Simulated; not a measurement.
Substrate model: beta-cristobalite SiO2(111) with single silanols, 2x2 cell, lowest Si atoms H-capped and held; cell 10.3 x 10.3 Å at 60°; in-plane lattice constant set by hand; about 7 Å thick over the host's atoms, 24 atoms held. Computed with PBE-D3(BJ) (plane waves to 420 eV, PAW). Sampling: 1x1x1 k points. The slab states were run without spin polarisation. Results hold for this slab, coverage and mesh. No zero-point or entropy terms are included. Each state was relaxed from one prepared geometry.

End state of this step: BH3 has taken the H of an O-H group, leaving BH2 bound to that one surface O and an H2 molecule beside it. Atoms near the product:

```
atom   x (Å)   y (Å)   z (Å)
-----  -----  ------  ------
Si(1)  2.497   1.585   6.609
O(17)  1.396   0.765   7.487
O(21)  3.985   1.192   7.127
H(49)  2.828   1.232  10.843
O(52)  2.483   4.097   9.175
H(53)  2.327   4.766   9.856
O(54)  4.776  -0.386   9.160
H(55)  4.372   0.283   9.734
B(a0)  0.482  -0.992  10.048
H(a1)  0.057  -1.212  11.153
H(a2)  2.843   1.807  10.355
H(a3)  1.589  -1.344   9.709
```

Q: What energy does it take to move H2 into the gas, one a cell, with the surface relaxed behind it, and what are its closest contacts before it leaves?

A: 0.11 eV. Its closest contacts to the rest of the cell: H(49)...H(55) 2.12 Å, H(a2)...H(55) 2.25 Å, H(a2)...O(52) 2.60 Å.

Here BH3 is the monomer. The cristobalite slab is an idealised model of a hydroxylated silica surface, not a relaxed bulk phase.
